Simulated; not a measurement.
Input and output of a self-consistent single point for the (001) slab of Lu (cut from a parent of space group no. 194; 4 atoms in the cell) (unnamed code).

Computed with LDA (PW92) with spin-orbit coupling, PAW files made with PBE (plane waves; the unnamed code).

```yaml
crystal:
  lattice:
    - [3.51805, 0.00000, 0.00000]
    - [-1.75903, 3.04672, 0.00000]
    - [0.00000, 0.00000, 20.16920]
  atoms:
    - { symbol: Lu, position: [0.34259, 0.67595, 0.43351] }
    - { symbol: Lu, position: [0.66159, 0.32458, 0.29672] }
    - { symbol: Lu, position: [0.33635, 0.66987, 0.70202] }
    - { symbol: Lu, position: [0.65948, 0.32961, 0.56775] }
```

Reference input (self-consistent single point, DFT, PBE, plane waves, PAW files): basis.ecutwfc = 420 eV; kpoints.mp_grid.grid = 10 10 1; hamiltonian.xc = pbe; hamiltonian.pseudopotentials = {kind: paw} (the program's default PAW files); scf.occupations.method = methfessel_paxton; scf.occupations.width = 0.2 eV. This run's input differs from it in these lines:

Unnamed-code input:
```diff
@@ -17,6 +17,9 @@
 hamiltonian:
-  xc: pbe
+  xc: lda
   pseudopotentials:
     paw: { folder: ./paw }
-    kind: paw
+    kind: paw_fr
+magnetization:
+  noncollinear: true
+  spin_orbit: true
 scf:
```

Output, abridged:

```
SCF iter   1: F=—  HF=-58039.515147 eV  |F-HF|=—  |Δ(HF+E_count)|=         —  Δρ=2.25e-2  dr2=2.54e1  dr2_m=0.00e0 (ungated)  ethr=3.10e-3  |M|=0.00e0 ∫|m|=0.00e0 μB  |m|>n=0.0e0 m-floor=0.0e0 τ_xc=0.0e0  β_m=1.00  ⟨swp⟩=8.7  Hψ=35540  notcnv=0
all-band conjugate gradients solve this SCF's bands
preconditioner: auto → LDOS
spin=Noncollinear: LDOS preconditioning applied to the charge; magnetization (m_x, m_y, m_z) channels mix plain (no charge-response kernel on spin).
   [... lines left out ...]
SCF iter  13: F=—  HF=-58037.453116 eV  |F-HF|=—  |Δ(HF+E_count)|=   2.09e-8  S|Δr|=    0.00e0  Δρ=5.26e-6  dr2=1.36e-7  dr2_m=0.00e0 (ungated)  ethr=3.10e-9  |M|=0.00e0 ∫|m|=0.00e0 μB  |m|>n=0.0e0 m-floor=0.0e0 τ_xc=0.0e0  β_m=0.61  ⟨swp⟩=2.1  [...]
SCF iter  14: F=-58037.453116 eV  HF=-58037.453116 eV  |F-HF|=5.57e-9  |Δ(HF+E_count)|=   2.08e-8  S|Δr|=    0.00e0  Δρ=2.24e-6  dr2=1.83e-8  dr2_m=0.00e0 (ungated)  ethr=1.00e-10  |M|=0.00e0 ∫|m|=0.00e0 μB  |m|>n=0.0e0 m-floor=0.0e0 τ_xc=0.0e0  [...]
SCF 1 converged in 14 iterations: F = -58037.453116 eV  dr2 = 1.83e-8
Stability not checked (fill_not_monotonic)
Magnetization: |M| = 0.0000 μB,  M = (+0.0000, +0.0000, +0.0000) μB
Absolute magnetization: 0.0000 μB (∫|m|)
  site 0: m = (+0.0000, +0.0000, +0.0000) μB, |m| = 0.0000 μB  (R = 1.39 Å)
  site 1: m = (+0.0000, +0.0000, +0.0000) μB, |m| = 0.0000 μB  (R = 1.40 Å)
  site 2: m = (+0.0000, +0.0000, +0.0000) μB, |m| = 0.0000 μB  (R = 1.39 Å)
  site 3: m = (+0.0000, +0.0000, +0.0000) μB, |m| = 0.0000 μB  (R = 1.39 Å)
Free energy (F): -58037.453116 eV
Internal energy: -58037.442424 eV  (E = F + TS)
   [... lines left out ...]
Fermi energy:    5.773083 eV
   [... lines left out ...]
  atom   4  Lu     0.04601410     0.04730171     0.18326224
--- Stress (GPa, compression-positive) ---
       -3.992044      -0.038099      -0.006376
       -0.038099      -3.889017      -0.043780
       -0.006376      -0.043780      -2.660981
  P = ⅓ Tr σ = -3.5140 GPa (-35.140 kbar)
  The stress holds the Pulay correction. Without it, at fixed plane waves, as pw.x and ABINIT print it: P = -3.6953 GPa
```

The run converged in 14 iterations. Against the reference run the largest force goes from 0.274 to 0.550 eV/Å.

The starting cell comes from a database of computed structures (which also holds hypothetical and non-ambient phases and stackings), without a prior relaxation at this level. The slab is cut from that crystal, and its faces are unrelaxed. Its atoms were displaced at random.

Cost on one core of a shared machine: roughly 9 min.
